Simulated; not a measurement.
ZrC: response to strain

The reference is ZrC in the rock salt structure (space group Fm-3m, No. 225; relaxed with 0.1 eV smearing).

```yaml
crystal:
  lattice:
    - [0.00000, 2.35441, 2.35441]
    - [2.35441, 0.00000, 2.35441]
    - [2.35441, 2.35441, 0.00000]
  atoms:
    - { symbol: Zr, position: [0.00000, 0.00000, 0.00000] }
    - { symbol: C, position: [0.50000, 0.50000, 0.50000] }
```

Cartesian axes are those of the cell as printed.

Strains are applied to the cell and any free atomic positions relax; under biaxial strain the out-of-plane vector relaxes too.

All numbers come from PBE, no spin-orbit coupling.

Notes on the quantities. energy relative to the base: free energy F.

| biaxial strain, plane normal [001], relaxed out of plane (%) | energy relative to the base (meV/atom) |
|---|---|
| 0 | 0.0 |
| 0.5 | 1.0 |
| 1 | 4.1 |
| 1.5 | 9.0 |
| 2 | ? |
| 2.5 | 24.1 |
| 3 | 34.0 |

Problem. Fit ΔE = Aε² + Bε³ (ε in %) to the rows shown and predict the withheld row.

Solution. Least squares on the printed values gives A = 4.23 and B = -0.15 meV/atom (largest residual 0.0 meV/atom); this predicts 15.7 meV/atom, and the run gives 15.7 meV/atom, in agreement.

Stability against distortions was not tested. All final runs are without spin polarisation.
